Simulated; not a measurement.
Consider a 24-atom cell of (Hf,Sn)O2 built in the monoclinic (baddeleyite) structure and then relaxed with the learned potential CHGNet, which took it out of that structure before the PBE relaxation, site fractions Hf 0.500, Sn 0.500, short-range order 0.00 among the nearest mixed sites of the first mixed sublattice (0 is random, a negative value favours unlike neighbours), space group P1 at the end, its cell sheared by up to 9° against the end member's. The start of the PBE relaxation, after CHGNet:

```xyz
24
Lattice="10.4972 -0.0490 -0.9307 -0.0202 4.8980 0.0015 0.4595 -0.0049 5.7486" Properties=species:S:1:pos:R:3 pbc="T T T"
Sn     1.6185     2.4181     3.7144
Hf     6.8667     2.4213     3.3279
Sn     4.0839     2.4193     1.5520
Sn     9.3186     2.4243     1.1038
Sn     4.2897     4.8540     4.4332
Hf     9.5396     4.8622     3.9416
Hf     1.3819    -0.0139     0.8798
Hf     6.6614    -0.0124     0.4414
O      0.8332     1.0864     5.0837
O      6.0716     1.0593     4.6090
O      4.8768     3.7528     0.1829
O     10.1028     3.7653    -0.2606
O      5.1018     3.5324     3.0619
O     10.3501     3.5057     2.6198
O      0.5786     1.3256     2.2068
O      5.8510     1.3391     1.7350
O      2.5879     3.7627     4.9393
O      7.8498     3.7809     4.4734
O      3.0768     1.0905     0.3238
O      8.3298     1.1032    -0.1317
O      3.3035     1.2763     3.1867
O      8.5471     1.2996     2.7503
O      2.3709     3.5221     2.0501
O      7.6229     3.5421     1.6055
```

Methods: PBE (plane waves to 420 eV, PAW); PBE with spin-orbit coupling (plane waves to 420 eV, PAW). Geometries and values that name no level are of the first. Values not marked SOC have no spin–orbit coupling. Its k-point mesh 2×4×4, Fermi–Dirac width 0.01 eV.

Problem. Predict the alloy's volume, bond lengths and gap.

Solution. volume per atom: 12.46 Å³
O–Sn bonds (within 1.22 times the sum of covalent radii): 2.099 Å on average, from 2.053 to 2.154 (24)
Hf–O bonds (within 1.22 times the sum of covalent radii): 2.110 Å on average, from 2.032 to 2.207 (24)
check of the structure type: not passed: over a tenth of the atoms count other neighbours than the ideal type within 1.2 times their shortest bond (scaled by covalent radii), so no mixing enthalpy is given. The cations have six oxygen neighbours on average, where baddeleyite has seven, so these values aren't those of a baddeleyite alloy
PBE gap over the mesh and listed points off it: 2.73 eV
PBE+SOC gap over the mesh and listed points off it: 2.74 eV
